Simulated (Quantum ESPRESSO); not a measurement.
# Worked example: self-consistent single point of Bi2Pd (I4/mmm, 3 atoms in the cell) in Quantum ESPRESSO

Level of theory: PBEsol, SSSP 1.1.2 efficiency (PBE) pseudopotentials (plane waves; Quantum ESPRESSO).

Input as run:

```fortran
&CONTROL
    calculation = 'scf'
    prefix = 'Bi2Pd'
    outdir = './work'
    pseudo_dir = './'
    tprnfor = .true.
    tstress = .true.
/
&SYSTEM
    ibrav = 0
    nat = 3
    ntyp = 2
    ecutwfc = 60
    ecutrho = 480
    occupations = 'smearing'
    smearing = 'gauss'
    degauss = 0.0073499
    input_dft = 'pbesol'
/
&ELECTRONS
    conv_thr = 1.0d-9
    mixing_beta = 0.7
/
ATOMIC_SPECIES
Bi   208.9804  Bi_pbe_v1.uspp.F.UPF
Pd   106.4200  Pd_ONCV_PBE-1.0.oncvpsp.upf
CELL_PARAMETERS {angstrom}
  -1.67640700     1.67640700     6.55723500
   1.67640700    -1.67640700     6.55723500
   1.67640700     1.67640700    -6.55723500
ATOMIC_POSITIONS {angstrom}
Bi    0.00000000    0.00000000    8.29254167
Bi    0.00000000    0.00000000    4.82192833
Pd    0.00000000    0.00000000    0.00000000
K_POINTS {automatic}
9 9 9  0 0 0
```

Output, abridged:

```
     Message from routine setup:
     using ibrav=0 with symmetry is DISCOURAGED, use correct ibrav instead
     G-vector sticks info
     --------------------
     sticks:   dense  smooth     PW     G-vecs:    dense   smooth      PW
     Sum        4237    2115    675                88311    31125    5539

     bravais-lattice index     =            0
     lattice parameter (alat)  =      13.1764  a.u.
     unit-cell volume          =     497.4349 (a.u.)^3
     number of atoms/cell      =            3
     number of atomic types    =            2
     number of electrons       =        48.00
     number of Kohn-Sham states=           29
     kinetic-energy cutoff     =      60.0000  Ry
     charge density cutoff     =     480.0000  Ry
     scf convergence threshold =      1.0E-09
     mixing beta               =       0.7000
     number of iterations used =            8  plain     mixing
     Exchange-correlation= PBESOL
                           (   1   4  10   8   0   0   0)

     crystal axes: (cart. coord. in units of alat)
               a(1) = (  -0.240426   0.240426   0.940421 )
               a(2) = (   0.240426  -0.240426   0.940421 )
               a(3) = (   0.240426   0.240426  -0.940421 )

     reciprocal axes: (cart. coord. in units 2 pi/alat)
               b(1) = (  0.000000  2.079645  0.531677 )
               b(2) = (  2.079645  0.000000  0.531677 )
               b(3) = (  2.079645  2.079645  0.000000 )

     ./Bi_pbe_v1.uspp.F.UPF
     Pseudo is Ultrasoft + core correction, Zval = 15.0
     Using radial grid of  899 points,  6 beta functions with:
     Q(r) pseudized with  6 coefficients,  rinner =    1.000   1.000   1.000
                                                       1.000   1.000

     ./Pd_ONCV_PBE-1.0.oncvpsp.upf
     Pseudo is Norm-conserving, Zval = 18.0
     Using radial grid of 1410 points,  6 beta functions with:

     atomic species   valence    mass     pseudopotential
     Bi               15.00   208.98040     Bi( 1.00)
     Pd               18.00   106.42000     Pd( 1.00)

     16 Sym. Ops., with inversion, found

   Cartesian axes

     site n.     atom                  positions (alat units)
         1        Bi     tau(   1) = (   0.0000000   0.0000000   1.1892936  )
         2        Bi     tau(   2) = (   0.0000000   0.0000000   0.6915477  )
         3        Pd     tau(   3) = (   0.0000000   0.0000000   0.0000000  )

     number of k points=    75  Gaussian smearing, width (Ry)=  0.0073
                       cart. coord. in units 2pi/alat
        k(    1) = (   0.0000000   0.0000000   0.0000000), wk =   0.0027435
        k(    2) = (   0.2310716   0.2310716   0.0000000), wk =   0.0109739
        k(    3) = (   0.4621433   0.4621433   0.0000000), wk =   0.0109739
   [... 72 lines left out ...]

     Dense  grid:    88311 G-vectors     FFT dimensions: (  96,  96,  96)

     Smooth grid:    31125 G-vectors     FFT dimensions: (  72,  72,  72)

     Initial potential from superposition of free atoms

     starting charge      45.9996, renormalised to      48.0000

     negative rho (up, down):  8.627E-02 0.000E+00

     Self-consistent Calculation

     iteration #  1     ecut=    60.00 Ry     beta= 0.70
     Davidson diagonalization with overlap
     ethr =  1.00E-02,  avg # of iterations =  5.8

     negative rho (up, down):  8.526E-02 0.000E+00

     total energy              =    -619.10964443 Ry
     estimated scf accuracy    <       5.16215996 Ry

     iteration #  2     ecut=    60.00 Ry     beta= 0.70
     Davidson diagonalization with overlap
     ethr =  1.00E-02,  avg # of iterations =  3.3

     negative rho (up, down):  8.340E-02 0.000E+00

     total energy              =    -620.52053264 Ry
     estimated scf accuracy    <      20.06750125 Ry

     iteration #  3     ecut=    60.00 Ry     beta= 0.70
     Davidson diagonalization with overlap
     ethr =  1.00E-02,  avg # of iterations =  2.7

     negative rho (up, down):  8.413E-02 0.000E+00

     total energy              =    -622.53262579 Ry
     estimated scf accuracy    <       1.10980793 Ry

   [... 7 blocks of this kind left out ...]

     iteration # 11     ecut=    60.00 Ry     beta= 0.70
     Davidson diagonalization with overlap
     ethr =  3.37E-11,  avg # of iterations =  3.7

     negative rho (up, down):  8.532E-02 0.000E+00

     total energy              =    -622.63979666 Ry
     estimated scf accuracy    <       0.00000001 Ry

     iteration # 12     ecut=    60.00 Ry     beta= 0.70
     Davidson diagonalization with overlap
     ethr =  2.89E-11,  avg # of iterations =  2.0

     negative rho (up, down):  8.532E-02 0.000E+00

     End of self-consistent calculation

          k = 0.0000 0.0000 0.0000 (  3911 PWs)   bands (ev):

   -70.6046 -36.2264 -36.2225 -36.2225  -8.8728  -8.8698  -8.8039  -8.7249
    -8.6663  -8.6663  -8.6627  -8.6627  -8.6291  -8.6202   0.6935   2.5105
     8.0017  10.2906  11.0429  11.0429  11.5026  11.6399  15.8771  16.6635
    16.6635  17.7561  17.7561  18.8564  20.4392

          k = 0.2311 0.2311 0.0000 (  3899 PWs)   bands (ev):

   -70.6043 -36.2259 -36.2251 -36.2250  -8.8350  -8.8324  -8.7891  -8.7093
    -8.6780  -8.6749  -8.6698  -8.6682  -8.6436  -8.6367   1.0027   2.7250
     8.3689  10.3673  10.8645  11.1404  11.3996  11.5044  14.9960  15.0835
    15.7920  16.4665  17.2514  20.6883  22.5675

   [... 73 blocks of this kind left out ...]

     the Fermi energy is    14.3436 ev

!    total energy              =    -622.63979666 Ry
     estimated scf accuracy    <          2.5E-11 Ry
     smearing contrib. (-TS)   =      -0.00051012 Ry
     internal energy E=F+TS    =    -622.63928655 Ry

     The total energy is F=E-TS. E is the sum of the following terms:
     one-electron contribution =    -241.74809697 Ry
     hartree contribution      =     150.60060119 Ry
     xc contribution           =    -153.00268245 Ry
     ewald contribution        =    -378.48910831 Ry

     convergence has been achieved in  12 iterations

     negative rho (up, down):  8.532E-02 0.000E+00

     Forces acting on atoms (cartesian axes, Ry/au):

     atom    1 type  1   force =     0.00000000   -0.00000000    0.00798006
     atom    2 type  1   force =     0.00000000    0.00000000   -0.00798006
     atom    3 type  2   force =     0.00000000    0.00000000    0.00000000

     Total force =     0.011286     Total SCF correction =     0.000012

     negative rho (up, down):  8.532E-02 0.000E+00
          total   stress  (Ry/bohr**3)                   (kbar)     P=       -1.40
   0.00000011   0.00000000   0.00000000            0.02        0.00        0.00
  -0.00000000   0.00000011   0.00000000           -0.00        0.02        0.00
   0.00000000   0.00000000  -0.00002885            0.00        0.00       -4.24

   JOB DONE.
```

The run converged in 12 iterations.

The starting cell comes from a database of computed structures (which also holds hypothetical and non-ambient phases and stackings), without a prior relaxation at this level. Its lattice was rescaled by a random factor within 2.5 % of one. Spin polarisation is off.

Cost on one core of a shared machine: roughly 20 min.
